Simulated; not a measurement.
Related cells compared by their Bader charge of Ti.

Cell A: a supercell of 72 sites of AlN (wurtzite, P6₃mc) with Ti on an Al site (4 N at 1.95–2.08 Å); an odd number of electrons; spin state with PBE: net moment 1.0 μB a cell, k-point mesh 3×3×2.
```xyz
72
Lattice="9.3906 0.0000 0.0000 -4.6953 8.1325 0.0000 0.0000 0.0000 10.0361" Properties=species:S:1:pos:R:3 pbc="T T T"
Al     1.5645     0.9066     2.5071
Al    -0.0140     1.7799     5.0294
N      1.5669     0.9119     4.4244
N     -0.0021     1.8004     1.9065
Al     1.5613     0.9048     7.5264
Al    -0.0043     1.8015    10.0327
N      1.5616     0.9032     9.4379
N     -0.0090     1.8038     6.9395
Al    -0.0266     3.6025     2.4816
Al    -1.5983     4.5243     5.0292
N     -0.1009     3.5588     4.3980
N     -1.5750     4.5248     1.9065
Al    -0.0104     3.6124     7.5451
Al    -1.5753     4.5225    10.0328
N     -0.0078     3.6135     9.4615
N     -1.5759     4.5174     6.9393
Al    -1.5657     6.3284     2.5070
Al    -3.1264     7.2343     5.0162
N     -1.5596     6.3275     4.4243
N     -3.1306     7.2321     1.9159
Al    -1.5691     6.3268     7.5263
Al    -3.1328     7.2309    10.0364
N     -1.5702     6.3278     9.4379
N     -3.1332     7.2307     6.9288
Al     4.6914     0.9050     2.5078
Al     3.1438     1.8045     5.0218
N      4.6934     0.9059     4.4184
N      3.1275     1.8001     1.9019
Al     4.6933     0.9063     7.5259
Al     3.1274     1.8049    10.0295
N      4.6937     0.9063     9.4370
N      3.1274     1.8071     6.9334
Al     3.1551     3.6029     2.4847
Ti     1.5286     4.5030     4.9052
N      3.2270     3.5782     4.3826
N      1.5626     4.5202     1.9543
Al     3.1147     3.6133     7.5287
Al     1.5618     4.5197    10.0417
N      3.1282     3.6158     9.4537
N      1.5459     4.5111     6.9814
Al     1.5646     6.3581     2.4839
Al     0.0010     7.2476     5.0219
N      1.5799     6.4330     4.3827
N     -0.0104     7.2354     1.9020
Al     1.5528     6.3184     7.5294
Al    -0.0066     7.2331    10.0295
N      1.5622     6.3283     9.4541
N     -0.0047     7.2323     6.9334
Al     7.8240     0.9038     2.5089
Al     6.2569     1.8088     5.0127
N      7.8242     0.9068     4.4210
N      6.2581     1.8094     1.9163
Al     7.8156     0.9023     7.5298
Al     6.2561     1.8083    10.0374
N      7.8190     0.9063     9.4397
N      6.2558     1.8082     6.9280
Al     6.2567     3.6183     2.5089
Al     4.7155     4.5204     5.0265
N      6.2595     3.6169     4.4209
N      4.7031     4.5276     1.9007
Al     6.2510     3.6120     7.5297
Al     4.6960     4.5228    10.0288
N      6.2563     3.6129     9.4396
N      4.6873     4.5188     6.9386
Al     4.6951     6.3286     2.5076
Al     3.1405     7.2510     5.0267
N      4.6981     6.3302     4.4258
N      3.1394     7.2362     1.9007
Al     4.6920     6.3269     7.5262
Al     3.1318     7.2325    10.0289
N      4.6956     6.3290     9.4369
N      3.1237     7.2271     6.9387
```

Cell B: a supercell of 72 sites of AlN (wurtzite, P6₃mc) with one empty Al site amid 4 N; one empty N site amid 4 Al; Al off the lattice sites (4 N at 1.86–1.87 Å and 1 Ti at 2.22 Å); Ti off the lattice sites (4 Al at 2.22–2.44 Å and 3 N at 2.50 Å); the closest two of these centres are 0.9 Å apart, the farthest 3.1 Å; an odd number of electrons; spin state with PBE: net moment 1.0 μB a cell, k-point mesh 3×3×2.
```yaml
crystal:
  lattice:
    - [9.39063, 0.00000, 0.00000]
    - [-4.69532, 8.13253, 0.00000]
    - [0.00000, 0.00000, 10.03608]
  atoms:
    - { symbol: Al, position: [0.22413, 0.11300, 0.25455] }
    - { symbol: Al, position: [0.11281, 0.22307, 0.50119] }
    - { symbol: N, position: [0.21922, 0.10708, 0.44441] }
    - { symbol: N, position: [0.11131, 0.22232, 0.19414] }
    - { symbol: Al, position: [0.21642, 0.10765, 0.75181] }
    - { symbol: Al, position: [0.10873, 0.22103, 0.00459] }
    - { symbol: N, position: [0.21463, 0.10707, 0.94139] }
    - { symbol: N, position: [0.11033, 0.22183, 0.69269] }
    - { symbol: Al, position: [0.22413, 0.44446, 0.25455] }
    - { symbol: Al, position: [0.11163, 0.55659, 0.50175] }
    - { symbol: N, position: [0.21922, 0.44548, 0.44441] }
    - { symbol: N, position: [0.11103, 0.55540, 0.19414] }
    - { symbol: Al, position: [0.21642, 0.44211, 0.75181] }
    - { symbol: Al, position: [0.11110, 0.55554, 0.00523] }
    - { symbol: N, position: [0.21463, 0.44089, 0.94139] }
    - { symbol: N, position: [0.11174, 0.55681, 0.69254] }
    - { symbol: Al, position: [0.22222, 0.77778, 0.25375] }
    - { symbol: Al, position: [0.11163, 0.88837, 0.50175] }
    - { symbol: N, position: [0.22222, 0.77778, 0.44340] }
    - { symbol: N, position: [0.11103, 0.88897, 0.19414] }
    - { symbol: Al, position: [0.22222, 0.77778, 0.75246] }
    - { symbol: Al, position: [0.11110, 0.88890, 0.00523] }
    - { symbol: N, position: [0.22222, 0.77778, 0.94413] }
    - { symbol: N, position: [0.11174, 0.88826, 0.69254] }
    - { symbol: Al, position: [0.55554, 0.11300, 0.25455] }
    - { symbol: Al, position: [0.44351, 0.22036, 0.51473] }
    - { symbol: N, position: [0.55452, 0.10708, 0.44441] }
    - { symbol: N, position: [0.44437, 0.22208, 0.18105] }
    - { symbol: Al, position: [0.55789, 0.10765, 0.75181] }
    - { symbol: Al, position: [0.43448, 0.20229, 0.98380] }
    - { symbol: N, position: [0.55911, 0.10707, 0.94139] }
    - { symbol: N, position: [0.44118, 0.21570, 0.70805] }
    - { symbol: Al, position: [0.55556, 0.44444, 0.13193] }
    - { symbol: Al, position: [0.44351, 0.55649, 0.51473] }
    - { symbol: Ti, position: [0.55556, 0.44444, 0.35323] }
    - { symbol: N, position: [0.44437, 0.55563, 0.18105] }
    - { symbol: Al, position: [0.55556, 0.44444, 0.73997] }
    - { symbol: Al, position: [0.43448, 0.56552, 0.98380] }
    - { symbol: N, position: [0.55556, 0.44444, 0.94689] }
    - { symbol: N, position: [0.44118, 0.55882, 0.70805] }
    - { symbol: Al, position: [0.55554, 0.77587, 0.25455] }
    - { symbol: Al, position: [0.44341, 0.88837, 0.50175] }
    - { symbol: N, position: [0.55452, 0.78078, 0.44441] }
    - { symbol: N, position: [0.44460, 0.88897, 0.19414] }
    - { symbol: Al, position: [0.55789, 0.78358, 0.75181] }
    - { symbol: Al, position: [0.44446, 0.88890, 0.00523] }
    - { symbol: N, position: [0.55911, 0.78537, 0.94139] }
    - { symbol: N, position: [0.44319, 0.88826, 0.69254] }
    - { symbol: Al, position: [0.88889, 0.11111, 0.25524] }
    - { symbol: Al, position: [0.77693, 0.22307, 0.50119] }
    - { symbol: N, position: [0.88889, 0.11111, 0.44423] }
    - { symbol: N, position: [0.77768, 0.22232, 0.19414] }
    - { symbol: Al, position: [0.88889, 0.11111, 0.75151] }
    - { symbol: Al, position: [0.77897, 0.22103, 0.00459] }
    - { symbol: N, position: [0.88889, 0.11111, 0.94310] }
    - { symbol: N, position: [0.77817, 0.22183, 0.69269] }
    - { symbol: Al, position: [0.88700, 0.44446, 0.25455] }
    - { symbol: Al, position: [0.77964, 0.55649, 0.51473] }
    - { symbol: N, position: [0.89292, 0.44548, 0.44441] }
    - { symbol: N, position: [0.77792, 0.55563, 0.18105] }
    - { symbol: Al, position: [0.89235, 0.44211, 0.75181] }
    - { symbol: Al, position: [0.79771, 0.56552, 0.98380] }
    - { symbol: N, position: [0.89293, 0.44089, 0.94139] }
    - { symbol: N, position: [0.78430, 0.55882, 0.70805] }
    - { symbol: Al, position: [0.88700, 0.77587, 0.25455] }
    - { symbol: Al, position: [0.77693, 0.88719, 0.50119] }
    - { symbol: N, position: [0.89292, 0.78078, 0.44441] }
    - { symbol: N, position: [0.77768, 0.88869, 0.19414] }
    - { symbol: Al, position: [0.89235, 0.78358, 0.75181] }
    - { symbol: Al, position: [0.77897, 0.89127, 0.00459] }
    - { symbol: N, position: [0.89293, 0.78537, 0.94139] }
    - { symbol: N, position: [0.77817, 0.88967, 0.69269] }
```

Computed with an electronic-structure code (plane waves, PAW), the program's default PAW set, cutoff 420 eV. The structures are at rest with PBE, within the held lattices. Neutral cells; Fermi-Dirac smearing of at most 0.05 eV in the solids, energies taken to zero width. Larger cells are relaxed from a start prepared with the learned potential CHGNet, on a coarser mesh till forces fall under 0.03 eV/Å, which some starts already meet. Cell B was relaxed only within the threefold symmetry of its start (P3m1), while A was also relaxed from randomly displaced atoms, without symmetry. No structure search was made; lower ones may exist. Spin states are those reached from the starting moments, not proven ground states. Values are for these cell sizes. A dispersion term ran beside these levels; it doesn't touch the electrons. Electrons of density maxima off the nuclei are shared among the atoms. Mean over the atoms, with the range where they differ; positive means electrons lost.

### Question
What does PBE give for the Bader charge of Ti of each cell (e)?

### Answer
```tsv
system	PBE
A	1.73
B	-0.27
```

With PBE the value of A exceeds that of B by 2 e.

The program is a quantum-chemistry and plane-wave code.
